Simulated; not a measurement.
# What uniaxial strain ε_zz = −1.50 % does to BAs

Take BAs in the zinc blende structure (space group F-43m, No. 216; a = 4.809 Å) as the base. Axes: x, y, z lie along the cube axes.

The change: uniaxial strain ε_zz = −1.50 %, all other strain components held at zero; the atoms relax in the strained cell.

Level of theory: PBE (plane waves to 420 eV, PAW, scalar-relativistic without spin-orbit coupling). Settings: 12×12×12 k-points, 0.05 eV Fermi–Dirac smearing.

```tsv
quantity	base	changed	shift
space group	F-43m (No. 216)	I-4m2 (No. 119)	–
shortest interatomic distance	2.082 Å	2.072 Å	-0.010 Å
energy relative to the base (free energy F)	0 meV/atom	+2.6 meV/atom	+2.6 meV/atom
pressure (mean of the normal stresses, compression positive)	0.00 GPa	2.05 GPa	+2.05 GPa
band gap	1.21 eV	0.97 eV	-0.24 eV
gap character	–	indirect, Γ → Γ–M (82 % along)	–
electron mass	1.1 mₑ along k, 0.22 mₑ across (off the special points)	1.1 mₑ along k, 0.22 mₑ across (off the special points)	–
valence-band top at Γ (three highest levels, from the VBM)	0.00, 0.00, 0.00 eV	0.00, -0.14, -0.14 eV	–
stress (xx, yy, zz, yz, xz, xy; compression positive)	–	(1.04, 1.04, 4.08, 0.00, 0.00, 0.00) GPa	–
```

Masses are band curvatures over ±0.01 Å⁻¹ around the edge. Along k means along the line from Γ to the band edge. Whether these cells are dynamically stable was not tested. k-point labels follow each cell's own Brillouin zone.

The program is an electronic-structure code.
